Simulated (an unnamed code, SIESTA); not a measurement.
## RbAs₂Rh₂ (I4/mmm, 5 atoms in the cell) computed with different codes at matched settings

Self-consistent single point.

```
Rb(AsRh)2
1.0
   -2.00724     2.00724     7.01974
    2.00724    -2.00724     7.01974
    2.00724     2.00724    -7.01974
Rb As Rh
1 2 2
Cartesian
  0.00000   0.00000   0.00000
  0.00000   0.00000   4.87647
  0.00000   0.00000   9.16301
  0.00000   2.00724   3.50987
  2.00724   0.00000   3.50987
```

Shared settings, as the unnamed code writes them: kpoints.mp_grid.grid = 6 6 6; magnetization.spin_orbit = true; scf.occupations.method = gaussian; scf.occupations.width = 0.1 eV. Potentials and cutoffs stand in the table.

```json
[
 {"code": "SIESTA", "model": "GGA PBEsol with spin-orbit coupling, numerical atomic orbitals DZP, PseudoDojo PBEsol fully relativistic norm-conserving potentials (rewritten from UPF to PSML)", "pressure (GPa)": "–", "largest force (eV/Å)": "1.003", "cutoff": "grid 300 Ry"},
 {"code": "unnamed code", "model": "PBEsol with spin-orbit coupling, PAW files made with PBE", "pressure (GPa)": "-1.93", "largest force (eV/Å)": "0.117", "cutoff": "default"}
]
```

Size of the force on each atom (eV/Å): Sizes of forces hide their directions.

```json
[
 {"code": "SIESTA", "Rb1": "0.000", "As2": "1.003", "As3": "1.003", "Rh4": "0.016", "Rh5": "0.016"},
 {"code": "unnamed code", "Rb1": "0.000", "As2": "0.117", "As3": "0.117", "Rh4": "0.000", "Rh5": "0.000"}
]
```

A dash marks a value that a program does not give, or that is left out as unsure.

The spread over the programs that give each value: largest force within 0.886 eV/Å. This compares sizes only: on As the two programs' forces point in opposite directions, so they disagree by more than that.

SIESTA uses small atom-centred bases, whose incompleteness enters pressures, forces and empty levels differently from a plane-wave cutoff. Its real-space grid adds errors too: symmetry makes the forces on Rh zero, yet SIESTA gives 0.016 eV/Å. Neither its basis nor its grid was converged here, so its large force on As may be a numerical artefact and is no property of the crystal to rely on.

The starting cell comes from a database of computed structures (which also holds hypothetical and non-ambient phases and stackings), without a prior relaxation at this level.

Left out of this page: Elk (not drawn, or without a comparable value); FLEUR (with a known weakness of the program).

Keys are those of the unnamed code.
